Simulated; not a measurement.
A structure of Y-slab on WTe2 (a run towards one local minimum of the spacing) (WTe2 trigonal-prismatic (1H), a metastable form; with Te of the lower layer towards Y of the upper; layers strained to one cell) off equilibrium:

```
CELL_PARAMETERS angstrom
      3.51016     0.00000     0.00000
     -1.75508     3.03989     0.00000
      0.00000     0.00000    32.95000
ATOMIC_POSITIONS crystal
  Te 0.66667 0.33333 0.27314
  W  0.33333 0.66667 0.32807
  Te 0.66667 0.33333 0.38300
  Y  0.00000 0.00000 0.47102
  Y  0.66667 0.33333 0.55630
  Y  0.00000 0.00000 0.64158
  Y  0.66667 0.33333 0.72686
```

The numbers are results of PBE (plane waves to 420 eV, PAW), not measurements. No spin–orbit coupling. Its k-point mesh 15×15×1, Fermi–Dirac width 0.05 eV. A dipole correction is on.

**Question.** What forces act on the atoms (eV/Å, in the order given)?

**Answer.** 
```tsv
atom	Fx	Fy	Fz
Te1	0.000	0.000	-0.395
W2	0.000	0.000	-0.433
Te3	0.000	0.000	0.919
Y4	0.000	0.000	-0.112
Y5	0.000	0.000	-0.294
Y6	0.000	0.000	0.232
Y7	0.000	0.000	0.083
```
